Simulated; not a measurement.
Start from KZnF3 in the cubic perovskite structure (space group Pm-3m, No. 221).

```xyz
5
Lattice="4.0523 0.0000 0.0000 0.0000 4.0523 0.0000 0.0000 0.0000 4.0523" Properties=species:S:1:pos:R:3 pbc="T T T"
K      0.0000     0.0000     0.0000
Zn     2.0261     2.0261     2.0261
F      2.0261     0.0000     2.0261
F      0.0000     2.0261     2.0261
F      2.0261     2.0261     0.0000
```

Cartesian axes are those of the cell as printed.

Level of theory: PBEsol, no SOC.

For the base:

```
Item                   Result
-------------------  --------
Smallest direct gap   5.52 eV
Band gap              3.71 eV
Volume per atom      13.31 Å³
```

Now apply this change: tensile biaxial strain of 2.40 % in the plane normal to [001], as in epitaxy on a mismatched substrate; the out-of-plane cell vector and the atoms relax.

Problem. What happens to the smallest direct gap?

Solution. The smallest direct gap drops by 0.26 eV to 5.26 eV.

Problem. Predict the new band gap.

Solution. The band gap falls by 0.18 eV (3.71 eV → 3.53 eV).

Problem. How does this affect the volume per atom?

Solution. The volume per atom grows by 0.41 Å³ to 13.72 Å³.

Gaps are read on the SCF mesh and a high-symmetry path. No phonon test of stability was made. Many cubic perovskites are stable only at high temperature; tilts and polar distortions were not tested.
